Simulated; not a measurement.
Start of a relaxation of wurtzite ZnO, (0001) cell, strained to GaN -1.0% (held in plane at the lattice of GaN strained by -1 %):

```xyz
4
Lattice="3.1860 0.0000 0.0000 -1.5930 2.7591 0.0000 0.0000 0.0000 5.4293" Properties=species:S:1:pos:R:3 pbc="T T T"
Zn     0.0000     1.8394     0.0000
O      0.0000     1.8394     2.0414
Zn     1.5930     0.9197     2.7146
O      1.5930     0.9197     4.7561
```

These are PBE (plane waves to 420 eV, PAW) values and carry that method's errors. Spin–orbit coupling is left out. Its k-point mesh 12×12×6, Fermi–Dirac width 0.01 eV.

Held fixed: cell quantities a, b, angles; free forces relaxed under 0.01 eV/Å.

Problem. What does it relax into, and how much energy is released?

Solution. The energy falls by 0.019 eV, and the end has space group P6_3mc, which the start had and the run cannot lower.

```xyz
4
Lattice="3.1860 0.0000 0.0000 -1.5930 2.7591 0.0000 0.0000 0.0000 5.4295" Properties=species:S:1:pos:R:3 pbc="T T T"
Zn     0.0000     1.8394     0.0282
O      0.0000     1.8394     2.0133
Zn     1.5930     0.9197     2.7429
O      1.5930     0.9197     4.7281
```
